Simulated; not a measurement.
**A self-consistent single point of PbO2 (P4_2/mnm, 6 atoms in the cell) with the unnamed code**

Method: PBE, PAW files (plane waves; the unnamed code).

The input file:

Unnamed-code input:
```yaml
# PbO2
crystal:
  lattice:
    - [4.948507, 0.000000, 0.000000]
    - [0.000000, 4.948507, 0.000000]
    - [0.000000, 0.000000, 3.377296]
  atoms:
    - { symbol: Pb, position: [0.000000, 0.000000, 0.000000] }
    - { symbol: Pb, position: [0.500000, 0.500000, 0.500000] }
    - { symbol: O, position: [0.307430, 0.307430, 0.000000] }
    - { symbol: O, position: [0.692570, 0.692570, 0.000000] }
    - { symbol: O, position: [0.192570, 0.807430, 0.500000] }
    - { symbol: O, position: [0.807430, 0.192570, 0.500000] }
kpoints:
  mp_grid: { grid: [6, 6, 9] }
hamiltonian:
  xc: pbe
  pseudopotentials: { paw: { folder: ./paw }, kind: paw }
scf:
  occupations: { method: gaussian, width: 0.1 }
output:
  forces: true
  eigenvalues: true
  stress: true
```

Output (repeated stretches shortened):

```
WARN basis.ecutwfc = 420 eV, the default
WARN dft: RAYON_NUM_THREADS=1 ignored (pool sized by the plan → 1); use --threads N
Pseudopotentials: kind: paw
Pseudopotential: Pb, paw, valence charge 14
Pseudopotential: O, paw, valence charge 6
Crystal: 6 atoms, lattice volume = 82.702 Å³
Basis set: ecut = 420 eV, 1623 PW (Γ), exchange–correlation on 72×72×48 points (8 copies of the dense FFT grid, shifted against one another)
Bands: 32, of which v1, the nominal top of the filled ones, is band 26 counted from 1 (25 counted from 0)
Symmetry: 16 space group operations
Space group: P42/mnm (ITA 136), of the structure as read, at distance tolerance 4.4e-5 Å
k-points: 50 of 324
Initial density: superposition of atomic densities (chi_scale 0.1, normalization cell, long waves kept (reshape's long-wave potential 0.00 eV rms))
Initial wavefunctions: pseudopotential atomic-orbital guess
Eigensolver: davidson
Functional: x = pbe(κ = 0.804, μ = 0.2195149727645171), c = pbe(β = 0.06672455060314922)
SCF iter   1: F=—  HF=-26083.282227 eV  |F-HF|=—  |Δ(HF+E_count)|=         —  Δρ=8.58e-2  dr2=5.02e0  ethr=3.10e-3  ⟨swp⟩=6.2  Hψ=7011  notcnv=0
all-band conjugate gradients solve this SCF's bands
preconditioner: auto → Resta (q_TF=auto, 2.525 Å⁻¹)
SCF iter   2: F=—  HF=-26082.371208 eV  |F-HF|=—  |Δ(HF+E_count)|=   9.11e-1  Δρ=4.28e-2  dr2=1.21e0  ethr=3.10e-3  ⟨swp⟩=2.9  Hψ=3179  notcnv=0  defer=86
SCF iter   3: F=—  HF=-26082.102543 eV  |F-HF|=—  |Δ(HF+E_count)|=   2.69e-1  Δρ=6.25e-3  dr2=2.90e-2  ethr=2.33e-3  ⟨swp⟩=2.7  Hψ=2390  notcnv=0  defer=86
SCF iter   4: F=—  HF=-26082.109112 eV  |F-HF|=—  |Δ(HF+E_count)|=   6.57e-3  Δρ=1.26e-3  dr2=1.04e-3  ethr=5.58e-5  ⟨swp⟩=2.5  Hψ=3251  notcnv=0  defer=84
SCF iter   5: F=—  HF=-26082.110606 eV  |F-HF|=—  |Δ(HF+E_count)|=   1.49e-3  Δρ=2.01e-4  dr2=4.02e-5  ethr=1.99e-6  ⟨swp⟩=2.4  Hψ=2901  notcnv=0  defer=84
SCF iter   6: F=—  HF=-26082.110501 eV  |F-HF|=—  |Δ(HF+E_count)|=   1.05e-4  Δρ=7.71e-5  dr2=5.15e-6  ethr=7.74e-8  ⟨swp⟩=2.1  Hψ=2616  notcnv=0  defer=84
SCF iter   7: F=—  HF=-26082.110506 eV  |F-HF|=—  |Δ(HF+E_count)|=   4.18e-6  Δρ=1.54e-5  dr2=3.36e-7  ethr=9.91e-9  ⟨swp⟩=2.0  Hψ=2685  notcnv=0  defer=84
SCF iter   8: F=-26082.110506 eV  HF=-26082.110506 eV  |F-HF|=8.96e-9  |Δ(HF+E_count)|=   1.39e-7  Δρ=3.83e-6  dr2=1.18e-8  ethr=1.92e-10  ⟨swp⟩=13.1  Hψ=8887  notcnv=0
SCF 1 converged in 8 iterations: F = -26082.110506 eV  dr2 = 1.18e-8
SCF converged after 8 iterations
Free energy (F): -26082.110506 eV
Harris-Foulkes:  -26082.110506 eV  (|F-HF|=8.96e-9)
Internal energy: -26082.109532 eV  (E = F + TS)
E sigma→0 (E₀):  -26082.110019 eV
Entropy (-TS):   -0.000973 eV (-0.162 meV/atom)
Fermi energy:    8.488545 eV
--- Per-component energies (eV) ---
  E_band       = -60.363265
  E_kinetic    = 1266.257600
  E_local      = -3306.158197  (includes V_loc(G=0)·N_el)
  E_nonlocal   = 837.749611
  E_hartree    = 1262.954153
  E_xc         = -685.696836
  E_vxc        = -627.577833  (∫ρ·V_xc dr)
  E_paw        = -21466.189884  (= ΣΔE_a)
  E_vpaw       = -756.547694  (= ΣTr[D̂ρ^β])
  E_aug_tail   = 0.003013  (compensation charges beyond the density's cutoff)
  E_ewald      = -3991.028992
  E_smearing   = -0.000973  (= −TS)
  E_closure    = 0.000000  (closes the sum)
  Σ components = -26082.110506   (vs F -26082.110506, Δ=0.00e0)
--- Forces (eV/Å), atoms counted from 1 ---
  atom   1  Pb     0.00000000    -0.00000000     0.00000000
  atom   2  Pb     0.00000000     0.00000000     0.00000000
  atom   3  O     -0.07526987    -0.07526987     0.00000000
  atom   4  O      0.07526987     0.07526987     0.00000000
  atom   5  O      0.07526987    -0.07526987     0.00000000
  atom   6  O     -0.07526987     0.07526987     0.00000000
  max |Σ_I F_I| component: 2.78e-17 eV/Å
--- Stress (GPa, compression-positive) ---
        9.360977       0.000000       0.000000
        0.000000       9.360977       0.000000
        0.000000       0.000000      11.861753
  P = ⅓ Tr σ = 10.1946 GPa (101.946 kbar)
  The stress holds the Pulay correction. Without it, at fixed plane waves, as pw.x and ABINIT print it: P = 9.8269 GPa
--- Band table (eV; the first three rows and the last of 50) ---
  k-point 0: bands = ["-10.0009", "-9.8587", "-8.1520", "-8.1520", "-7.1271", "-6.9029", "-6.8677", "-6.8677", "-6.6733", "-6.5500", "-6.5088", "-6.4858", "-6.4858", "-4.3390", "0.3324", "5.0126", "5.0683", "5.0683", "6.3035", "6.6352", "6.7119", [...]
  k-point 1: bands = ["-9.9028", "-9.7884", "-8.4247", "-8.4247", "-7.1001", "-6.8658", "-6.6643", "-6.6021", "-6.6021", "-6.5462", "-6.5097", "-6.4242", "-6.4242", "-4.4357", "0.2631", "5.0013", "5.1672", "5.1672", "5.2751", "6.3544", "7.1200", [...]
  k-point 2: bands = ["-9.6422", "-9.6003", "-8.8628", "-8.8628", "-7.0132", "-6.7677", "-6.6398", "-6.5845", "-6.5845", "-6.5326", "-6.5139", "-5.8546", "-5.8546", "-4.7394", "0.1528", "3.8141", "5.0079", "5.4037", "5.4037", "6.5053", "6.6121", [...]
  k-point 49: bands = ["-9.4266", "-9.4266", "-9.1177", "-9.1177", "-6.6707", "-6.6707", "-6.5438", "-6.5438", "-6.5081", "-6.5081", "-6.0885", "-6.0885", "-4.9432", "-4.9432", "0.5125", "0.5125", "4.4626", "4.4626", "6.4090", "6.4090", "6.5767", [...]
```

The run converged in 8 iterations.

The starting cell comes from a database of computed structures (which also holds hypothetical and non-ambient phases and stackings), without a prior relaxation at this level. Its lattice was rescaled by a random factor within 2.5 % of one. Spin-orbit coupling is off. With a pressure of about 10 GPa the cell is away from its equilibrium volume at this level. The unnamed code's pressure includes its estimate of the finite-basis (Pulay) stress. A gap is left out here, as mesh or smearing make it unsure.
